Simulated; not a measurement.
Consider BeS in the zinc blende structure (space group F-43m, No. 216; a = 4.838 Å).

Levels (PAW): PBEsol (420 eV, no SOC); HSE06 (420 eV, scalar-relativistic without spin-orbit coupling).

Its gap is 2.91 eV with PBEsol and 4.04 eV with HSE06.

Now apply this change: every Be is replaced by Ca, then cell and atoms are relaxed.

With PBEsol the gap becomes 3.59 eV.

**Question.** If the HSE06 correction stayed the same, what would the HSE06 gap be, and what does the HSE06 run give?

**Answer.** A rigid correction of +1.13 eV gives 4.72 eV. The HSE06 run gives 4.74 eV, so the two effects roughly add.

Single points use the geometry relaxed with PBEsol. The hybrid gap comes from the SCF mesh plus the semilocal run's edge points and a few special points and is an upper bound. Whether these cells are dynamically stable was not tested. As relaxed here, CaS is a hypothetical phase, not in the database extracts checked.
